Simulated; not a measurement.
Band structure of SrClF (P4/nmm, 6 atoms in the cell).

```xyz
6
Lattice="4.1296 0.0000 0.0000 0.0000 4.1296 0.0000 0.0000 0.0000 6.9766" Properties=species:S:1:pos:R:3 pbc="T T T"
Sr     0.0000     2.0648     5.5778
Sr     2.0648     0.0000     1.3988
Cl     2.0648     0.0000     4.4992
Cl     0.0000     2.0648     2.4774
F      2.0648     2.0648     0.0000
F      0.0000     0.0000     0.0000
```

Level of theory: PBEsol, default PAW files made with PBE (plane waves).

Settings: kpoints.mp_grid.grid = 7 7 4; hamiltonian.xc = pbesol; hamiltonian.pseudopotentials = {kind: paw} (the program's default PAW files); scf.occupations.method = fermi_dirac; scf.occupations.width = 0.01 eV; kpoints.band_path.npoints = 8.

The starting cell comes from a database of computed structures (which also holds hypothetical and non-ambient phases and stackings), without a prior relaxation at this level.

Task: Predict the gap along the standard path and the places of the band edges.

Result: The gap along the path is 5.77 eV, direct at Γ to within 0.01 eV.

Levels in eV from the top of the valence band on the path, bands 21 to 28:
| point | 21 | 22 | 23 | 24 | 25 | 26 | 27 | 28 |
|---|---|---|---|---|---|---|---|---|
| Γ | -0.92 | 0.00 | 0.00 | 0.00 | 5.77 | 5.95 | 7.28 | 7.66 |
| X | -0.63 | -0.63 | -0.29 | -0.29 | 6.98 | 6.98 | 7.75 | 7.75 |
| M | -0.69 | -0.69 | -0.35 | -0.35 | 7.74 | 7.74 | 8.15 | 8.15 |
| Z | -0.78 | -0.60 | -0.06 | -0.06 | 6.55 | 6.58 | 7.04 | 7.65 |
| R | -0.59 | -0.59 | -0.16 | -0.16 | 7.10 | 7.10 | 8.25 | 8.25 |
| A | -0.55 | -0.55 | -0.44 | -0.44 | 8.27 | 8.27 | 8.45 | 8.45 |

Keys are those of the program.
